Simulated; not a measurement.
Consider the energy of the reaction between neutral defects in Si (diamond, Fd-3m). Reaction: 2 cell B → cell A + 128 Si (diamond). A negative value means that the right-hand side lies lower.

Cell A: a supercell of 128 sites of Si (diamond, Fd-3m) with two Te in place of two neighbouring Si: Te on a Si site (3 Si at 2.59 Å); Te pushed off its lattice site (3 Si at 2.64 Å), which leaves that site empty amid 3 Si and the other Te; the closest two of these centres are 1.0 Å apart, the farthest 3.3 Å; spin state with PBE: run without spin, k-point mesh 2×2×2.
```yaml
crystal:
  lattice:
    - [15.47147, 0.00000, 0.00000]
    - [7.73573, 13.39868, 0.00000]
    - [7.73573, 4.46623, 12.63240]
  atoms:
    - { symbol: Si, position: [0.99993, 0.00015, 0.00000] }
    - { symbol: Si, position: [0.06197, 0.06296, 0.06280] }
    - { symbol: Si, position: [0.99893, 0.00094, 0.24999] }
    - { symbol: Si, position: [0.06257, 0.06293, 0.31156] }
    - { symbol: Si, position: [0.00256, 0.99921, 0.49915] }
    - { symbol: Si, position: [0.06259, 0.06289, 0.56302] }
    - { symbol: Si, position: [0.99892, 0.00093, 0.75023] }
    - { symbol: Si, position: [0.06196, 0.06296, 0.81234] }
    - { symbol: Si, position: [0.99893, 0.25014, 0.00079] }
    - { symbol: Si, position: [0.06258, 0.31172, 0.06277] }
    - { symbol: Si, position: [0.99919, 0.25027, 0.25012] }
    - { symbol: Si, position: [0.06116, 0.31307, 0.31293] }
    - { symbol: Si, position: [0.99924, 0.25023, 0.50052] }
    - { symbol: Si, position: [0.06259, 0.31173, 0.56303] }
    - { symbol: Si, position: [0.99892, 0.25014, 0.75024] }
    - { symbol: Si, position: [0.06055, 0.31256, 0.81349] }
    - { symbol: Si, position: [0.00261, 0.49931, 0.99900] }
    - { symbol: Si, position: [0.06258, 0.56315, 0.06276] }
    - { symbol: Si, position: [0.99920, 0.50066, 0.25010] }
    - { symbol: Si, position: [0.06257, 0.56317, 0.31157] }
    - { symbol: Si, position: [0.00255, 0.49931, 0.49915] }
    - { symbol: Si, position: [0.05677, 0.56504, 0.56490] }
    - { symbol: Si, position: [0.99663, 0.49979, 0.75182] }
    - { symbol: Si, position: [0.05678, 0.56507, 0.81331] }
    - { symbol: Si, position: [0.99893, 0.75036, 0.00079] }
    - { symbol: Si, position: [0.06197, 0.81249, 0.06281] }
    - { symbol: Si, position: [0.99892, 0.75038, 0.24999] }
    - { symbol: Si, position: [0.06054, 0.81364, 0.31241] }
    - { symbol: Si, position: [0.99664, 0.75197, 0.49965] }
    - { symbol: Si, position: [0.05677, 0.81350, 0.56491] }
    - { symbol: Si, position: [0.99662, 0.75199, 0.75182] }
    - { symbol: Si, position: [0.06055, 0.81363, 0.81349] }
    - { symbol: Si, position: [0.24931, 0.00048, 0.00033] }
    - { symbol: Si, position: [0.31351, 0.06211, 0.06196] }
    - { symbol: Si, position: [0.24934, 0.00183, 0.24907] }
    - { symbol: Si, position: [0.31235, 0.06262, 0.31255] }
    - { symbol: Si, position: [0.24935, 0.00180, 0.49985] }
    - { symbol: Si, position: [0.31350, 0.06212, 0.56250] }
    - { symbol: Si, position: [0.24929, 0.00048, 0.74996] }
    - { symbol: Si, position: [0.31179, 0.06203, 0.81312] }
    - { symbol: Si, position: [0.24933, 0.24922, 0.00169] }
    - { symbol: Si, position: [0.31236, 0.31269, 0.06249] }
    - { symbol: Si, position: [0.24919, 0.25040, 0.25025] }
    - { symbol: Si, position: [0.31235, 0.31271, 0.31256] }
    - { symbol: Si, position: [0.24935, 0.24922, 0.49985] }
    - { symbol: Si, position: [0.31056, 0.31121, 0.56366] }
    - { symbol: Si, position: [0.24801, 0.24989, 0.75110] }
    - { symbol: Si, position: [0.31051, 0.31124, 0.81469] }
    - { symbol: Si, position: [0.24934, 0.49999, 0.00168] }
    - { symbol: Si, position: [0.31351, 0.56264, 0.06196] }
    - { symbol: Si, position: [0.24934, 0.50000, 0.24907] }
    - { symbol: Si, position: [0.31054, 0.56380, 0.31108] }
    - { symbol: Si, position: [0.24034, 0.49707, 0.49694] }
    - { symbol: Te, position: [0.31816, 0.56073, 0.56060] }
    - { symbol: Si, position: [0.24032, 0.49709, 0.76573] }
    - { symbol: Si, position: [0.31052, 0.56379, 0.81468] }
    - { symbol: Si, position: [0.24930, 0.75011, 0.00034] }
    - { symbol: Si, position: [0.31180, 0.81327, 0.06189] }
    - { symbol: Si, position: [0.24801, 0.75124, 0.24975] }
    - { symbol: Si, position: [0.31053, 0.81483, 0.31109] }
    - { symbol: Si, position: [0.24034, 0.76587, 0.49695] }
    - { symbol: Si, position: [0.31056, 0.81479, 0.56366] }
    - { symbol: Si, position: [0.24801, 0.75123, 0.75110] }
    - { symbol: Si, position: [0.31179, 0.81328, 0.81313] }
    - { symbol: Si, position: [0.50138, 0.99946, 0.99930] }
    - { symbol: Si, position: [0.56259, 0.06275, 0.06264] }
    - { symbol: Si, position: [0.49961, 0.00100, 0.24975] }
    - { symbol: Si, position: [0.56258, 0.06279, 0.31208] }
    - { symbol: Si, position: [0.50135, 0.99948, 0.49991] }
    - { symbol: Si, position: [0.56213, 0.06270, 0.56307] }
    - { symbol: Si, position: [0.49894, 0.00092, 0.75011] }
    - { symbol: Si, position: [0.56211, 0.06278, 0.81212] }
    - { symbol: Si, position: [0.49961, 0.24985, 0.00093] }
    - { symbol: Si, position: [0.56259, 0.31224, 0.06266] }
    - { symbol: Si, position: [0.49960, 0.24989, 0.24976] }
    - { symbol: Si, position: [0.56154, 0.31250, 0.31240] }
    - { symbol: Si, position: [0.49740, 0.24865, 0.49935] }
    - { symbol: Si, position: [0.57387, 0.27873, 0.57388] }
    - { symbol: Si, position: [0.49732, 0.24870, 0.75485] }
    - { symbol: Si, position: [0.56155, 0.31247, 0.81377] }
    - { symbol: Si, position: [0.50137, 0.50007, 0.99931] }
    - { symbol: Si, position: [0.56214, 0.56320, 0.06258] }
    - { symbol: Si, position: [0.49737, 0.49945, 0.24851] }
    - { symbol: Si, position: [0.57392, 0.57396, 0.27845] }
    - { symbol: Te, position: [0.57941, 0.47369, 0.47344] }
    - { symbol: Si, position: [0.57390, 0.57380, 0.57384] }
    - { symbol: Si, position: [0.49733, 0.49939, 0.75483] }
    - { symbol: Si, position: [0.56211, 0.56322, 0.81214] }
    - { symbol: Si, position: [0.49895, 0.75024, 0.00078] }
    - { symbol: Si, position: [0.56214, 0.81229, 0.06260] }
    - { symbol: Si, position: [0.49735, 0.75495, 0.24852] }
    - { symbol: Si, position: [0.56154, 0.81383, 0.31239] }
    - { symbol: Si, position: [0.49739, 0.75485, 0.49934] }
    - { symbol: Si, position: [0.56213, 0.81232, 0.56308] }
    - { symbol: Si, position: [0.49894, 0.75027, 0.75012] }
    - { symbol: Si, position: [0.56065, 0.81324, 0.81310] }
    - { symbol: Si, position: [0.74973, 0.00032, 0.00017] }
    - { symbol: Si, position: [0.81228, 0.06270, 0.06254] }
    - { symbol: Si, position: [0.74972, 0.00033, 0.24984] }
    - { symbol: Si, position: [0.81156, 0.06270, 0.31295] }
    - { symbol: Si, position: [0.74953, 0.00100, 0.50022] }
    - { symbol: Si, position: [0.81693, 0.05843, 0.56234] }
    - { symbol: Si, position: [0.74951, 0.00104, 0.74928] }
    - { symbol: Si, position: [0.81156, 0.06270, 0.81286] }
    - { symbol: Si, position: [0.74972, 0.25000, 0.00018] }
    - { symbol: Si, position: [0.81157, 0.31311, 0.06254] }
    - { symbol: Si, position: [0.74959, 0.25034, 0.25019] }
    - { symbol: Si, position: [0.81193, 0.31307, 0.31287] }
    - { symbol: Si, position: [0.75649, 0.24370, 0.49995] }
    - { symbol: Si, position: [0.81198, 0.31301, 0.56222] }
    - { symbol: Si, position: [0.74959, 0.25034, 0.74998] }
    - { symbol: Si, position: [0.81155, 0.31311, 0.81286] }
    - { symbol: Si, position: [0.74954, 0.50039, 0.00083] }
    - { symbol: Si, position: [0.81699, 0.56252, 0.05819] }
    - { symbol: Si, position: [0.75653, 0.50013, 0.24343] }
    - { symbol: Si, position: [0.81194, 0.56236, 0.31285] }
    - { symbol: Si, position: [0.75649, 0.50008, 0.49993] }
    - { symbol: Si, position: [0.81692, 0.56250, 0.56234] }
    - { symbol: Si, position: [0.74951, 0.50040, 0.74928] }
    - { symbol: Si, position: [0.80942, 0.56278, 0.81391] }
    - { symbol: Si, position: [0.74954, 0.74946, 0.00084] }
    - { symbol: Si, position: [0.81156, 0.81301, 0.06254] }
    - { symbol: Si, position: [0.74959, 0.75012, 0.25018] }
    - { symbol: Si, position: [0.81155, 0.81302, 0.31295] }
    - { symbol: Si, position: [0.74952, 0.74945, 0.50023] }
    - { symbol: Si, position: [0.80943, 0.81407, 0.56263] }
    - { symbol: Si, position: [0.74835, 0.75068, 0.75052] }
    - { symbol: Si, position: [0.80942, 0.81411, 0.81391] }
```

Cell B: a supercell of 128 sites of Si (diamond, Fd-3m) with Te on a Si site (4 Si at 2.70 Å); spin state with PBE: run without spin, k-point mesh 2×2×2.
```yaml
crystal:
  lattice:
    - [15.47147, 0.00000, 0.00000]
    - [7.73573, 13.39868, 0.00000]
    - [7.73573, 4.46623, 12.63240]
  atoms:
    - { symbol: Si, position: [0.99997, 0.00002, 0.00012] }
    - { symbol: Si, position: [0.06247, 0.06257, 0.06268] }
    - { symbol: Si, position: [0.00004, 0.00010, 0.24996] }
    - { symbol: Si, position: [0.06245, 0.06255, 0.31242] }
    - { symbol: Si, position: [0.99986, 0.99995, 0.50019] }
    - { symbol: Si, position: [0.06243, 0.06254, 0.56281] }
    - { symbol: Si, position: [0.00004, 0.00010, 0.75014] }
    - { symbol: Si, position: [0.06249, 0.06258, 0.81250] }
    - { symbol: Si, position: [0.00003, 0.24986, 0.00023] }
    - { symbol: Si, position: [0.06245, 0.31236, 0.06264] }
    - { symbol: Si, position: [0.00044, 0.24980, 0.24990] }
    - { symbol: Si, position: [0.06219, 0.31261, 0.31272] }
    - { symbol: Si, position: [0.00046, 0.24980, 0.50011] }
    - { symbol: Si, position: [0.06246, 0.31234, 0.56283] }
    - { symbol: Si, position: [0.00003, 0.24986, 0.75016] }
    - { symbol: Si, position: [0.06206, 0.31252, 0.81285] }
    - { symbol: Si, position: [0.99985, 0.50014, 0.99998] }
    - { symbol: Si, position: [0.06244, 0.56270, 0.06261] }
    - { symbol: Si, position: [0.00049, 0.49999, 0.24987] }
    - { symbol: Si, position: [0.06245, 0.56274, 0.31241] }
    - { symbol: Si, position: [0.99988, 0.50012, 0.50019] }
    - { symbol: Si, position: [0.06132, 0.56291, 0.56300] }
    - { symbol: Si, position: [0.00011, 0.49981, 0.75015] }
    - { symbol: Si, position: [0.06134, 0.56292, 0.81296] }
    - { symbol: Si, position: [0.00004, 0.75004, 0.00023] }
    - { symbol: Si, position: [0.06253, 0.81239, 0.06268] }
    - { symbol: Si, position: [0.00002, 0.75006, 0.24995] }
    - { symbol: Si, position: [0.06207, 0.81271, 0.31264] }
    - { symbol: Si, position: [0.00009, 0.75007, 0.49994] }
    - { symbol: Si, position: [0.06134, 0.81292, 0.56300] }
    - { symbol: Si, position: [0.00009, 0.75007, 0.75014] }
    - { symbol: Si, position: [0.06205, 0.81272, 0.81284] }
    - { symbol: Si, position: [0.24975, 0.00012, 0.00023] }
    - { symbol: Si, position: [0.31229, 0.06251, 0.06264] }
    - { symbol: Si, position: [0.24971, 0.00056, 0.24990] }
    - { symbol: Si, position: [0.31254, 0.06227, 0.31272] }
    - { symbol: Si, position: [0.24969, 0.00057, 0.50010] }
    - { symbol: Si, position: [0.31226, 0.06251, 0.56284] }
    - { symbol: Si, position: [0.24976, 0.00012, 0.75017] }
    - { symbol: Si, position: [0.31247, 0.06212, 0.81285] }
    - { symbol: Si, position: [0.24972, 0.24977, 0.00065] }
    - { symbol: Si, position: [0.31255, 0.31264, 0.06233] }
    - { symbol: Si, position: [0.24996, 0.25003, 0.25011] }
    - { symbol: Si, position: [0.31253, 0.31263, 0.31272] }
    - { symbol: Si, position: [0.24972, 0.24977, 0.50010] }
    - { symbol: Si, position: [0.31210, 0.31218, 0.56274] }
    - { symbol: Si, position: [0.24969, 0.24975, 0.75041] }
    - { symbol: Si, position: [0.31210, 0.31220, 0.81323] }
    - { symbol: Si, position: [0.24970, 0.50001, 0.00065] }
    - { symbol: Si, position: [0.31228, 0.56269, 0.06265] }
    - { symbol: Si, position: [0.24970, 0.50000, 0.24991] }
    - { symbol: Si, position: [0.31214, 0.56259, 0.31231] }
    - { symbol: Si, position: [0.24726, 0.49929, 0.49942] }
    - { symbol: Si, position: [0.28619, 0.57125, 0.57140] }
    - { symbol: Si, position: [0.24727, 0.49932, 0.75427] }
    - { symbol: Si, position: [0.31213, 0.56264, 0.81320] }
    - { symbol: Si, position: [0.24981, 0.75002, 0.00022] }
    - { symbol: Si, position: [0.31246, 0.81273, 0.06224] }
    - { symbol: Si, position: [0.24970, 0.75027, 0.24988] }
    - { symbol: Si, position: [0.31211, 0.81314, 0.31230] }
    - { symbol: Si, position: [0.24728, 0.75414, 0.49943] }
    - { symbol: Si, position: [0.31211, 0.81312, 0.56273] }
    - { symbol: Si, position: [0.24969, 0.75032, 0.75041] }
    - { symbol: Si, position: [0.31247, 0.81274, 0.81284] }
    - { symbol: Si, position: [0.50006, 0.99994, 0.99999] }
    - { symbol: Si, position: [0.56261, 0.06252, 0.06263] }
    - { symbol: Si, position: [0.49992, 0.00052, 0.24989] }
    - { symbol: Si, position: [0.56264, 0.06254, 0.31241] }
    - { symbol: Si, position: [0.50004, 0.99994, 0.50018] }
    - { symbol: Si, position: [0.56281, 0.06140, 0.56299] }
    - { symbol: Si, position: [0.49975, 0.00017, 0.75015] }
    - { symbol: Si, position: [0.56282, 0.06142, 0.81298] }
    - { symbol: Si, position: [0.49993, 0.24978, 0.00069] }
    - { symbol: Si, position: [0.56265, 0.31235, 0.06266] }
    - { symbol: Si, position: [0.49990, 0.24979, 0.24991] }
    - { symbol: Si, position: [0.56254, 0.31218, 0.31231] }
    - { symbol: Si, position: [0.49921, 0.24734, 0.49942] }
    - { symbol: Si, position: [0.57120, 0.28623, 0.57142] }
    - { symbol: Si, position: [0.49922, 0.24734, 0.75429] }
    - { symbol: Si, position: [0.56257, 0.31216, 0.81325] }
    - { symbol: Si, position: [0.50007, 0.50012, 0.00001] }
    - { symbol: Si, position: [0.56282, 0.56294, 0.06148] }
    - { symbol: Si, position: [0.49925, 0.49929, 0.24739] }
    - { symbol: Si, position: [0.57124, 0.57135, 0.28619] }
    - { symbol: Te, position: [0.50001, 0.50003, 0.50005] }
    - { symbol: Si, position: [0.57122, 0.57128, 0.57139] }
    - { symbol: Si, position: [0.49925, 0.49928, 0.75425] }
    - { symbol: Si, position: [0.56282, 0.56291, 0.81298] }
    - { symbol: Si, position: [0.49975, 0.75008, 0.00026] }
    - { symbol: Si, position: [0.56286, 0.81290, 0.06147] }
    - { symbol: Si, position: [0.49922, 0.75421, 0.24738] }
    - { symbol: Si, position: [0.56256, 0.81309, 0.31229] }
    - { symbol: Si, position: [0.49923, 0.75417, 0.49942] }
    - { symbol: Si, position: [0.56286, 0.81290, 0.56301] }
    - { symbol: Si, position: [0.49976, 0.75006, 0.75016] }
    - { symbol: Si, position: [0.56214, 0.81263, 0.81274] }
    - { symbol: Si, position: [0.74995, 0.00014, 0.00022] }
    - { symbol: Si, position: [0.81234, 0.06256, 0.06269] }
    - { symbol: Si, position: [0.74996, 0.00014, 0.24996] }
    - { symbol: Si, position: [0.81265, 0.06213, 0.31266] }
    - { symbol: Si, position: [0.74996, 0.00018, 0.49995] }
    - { symbol: Si, position: [0.81282, 0.06142, 0.56301] }
    - { symbol: Si, position: [0.74996, 0.00021, 0.75016] }
    - { symbol: Si, position: [0.81266, 0.06213, 0.81283] }
    - { symbol: Si, position: [0.74998, 0.24984, 0.00022] }
    - { symbol: Si, position: [0.81264, 0.31256, 0.06223] }
    - { symbol: Si, position: [0.75022, 0.24976, 0.24989] }
    - { symbol: Si, position: [0.81301, 0.31224, 0.31230] }
    - { symbol: Si, position: [0.75408, 0.24736, 0.49942] }
    - { symbol: Si, position: [0.81302, 0.31220, 0.56275] }
    - { symbol: Si, position: [0.75025, 0.24976, 0.75041] }
    - { symbol: Si, position: [0.81265, 0.31256, 0.81284] }
    - { symbol: Si, position: [0.74996, 0.49985, 0.00029] }
    - { symbol: Si, position: [0.81281, 0.56292, 0.06150] }
    - { symbol: Si, position: [0.75408, 0.49936, 0.24742] }
    - { symbol: Si, position: [0.81305, 0.56261, 0.31230] }
    - { symbol: Si, position: [0.75409, 0.49932, 0.49941] }
    - { symbol: Si, position: [0.81284, 0.56291, 0.56302] }
    - { symbol: Si, position: [0.74996, 0.49986, 0.75017] }
    - { symbol: Si, position: [0.81258, 0.56219, 0.81276] }
    - { symbol: Si, position: [0.75001, 0.75007, 0.00025] }
    - { symbol: Si, position: [0.81266, 0.81275, 0.06221] }
    - { symbol: Si, position: [0.75025, 0.75030, 0.24986] }
    - { symbol: Si, position: [0.81264, 0.81276, 0.31262] }
    - { symbol: Si, position: [0.75001, 0.75007, 0.49992] }
    - { symbol: Si, position: [0.81256, 0.81265, 0.56232] }
    - { symbol: Si, position: [0.74997, 0.75001, 0.75014] }
    - { symbol: Si, position: [0.81256, 0.81267, 0.81272] }
```

Reference: Si (diamond, Fd-3m), 128 atoms in the cell, the relaxed perfect crystal repeated, atoms not moved again, k-point mesh 2×2×2 on the run's own vectors.

All numbers come from an electronic-structure code, plane waves with PAW, the program's default PAW set, cutoff 420 eV, 500 eV for r2SCAN. The structures are at rest with PBE, within the held lattices; other levels are single points on them. Neutral cells; Fermi-Dirac smearing of at most 0.05 eV in the solids, energies taken to zero width. The lattices are those relaxed with PBE, so at other levels the solids can be strained, which adds to the spread. Larger cells are relaxed from a start prepared with the learned potential CHGNet, on a coarser mesh till forces fall under 0.03 eV/Å, which some starts already meet. A dispersion term (D3(BJ), or D4 for r2SCAN) was computed beside these levels and is taken off wherever the name lacks it. The PAW files were made for PBE and serve at the other functionals too. Space groups of crystals are read within 0.01 Å. No zero-point or thermal terms. Cells are local rest points, mostly with their start's symmetry. Spin-orbit coupling is left out. No correction for cell size.

### Question
Estimate the value that r2SCAN returns for this input.

### Answer
-0.77 eV, for 2 cell B → cell A + 128 Si (diamond).

### Question
How does the value move with the functional?

### Answer
```
Level  value (eV)  less r2SCAN
-----  ----------  -----------
PBE         -0.65         0.12
```

The levels shown span 0.12 eV, from r2SCAN (-0.77) to PBE (-0.65).
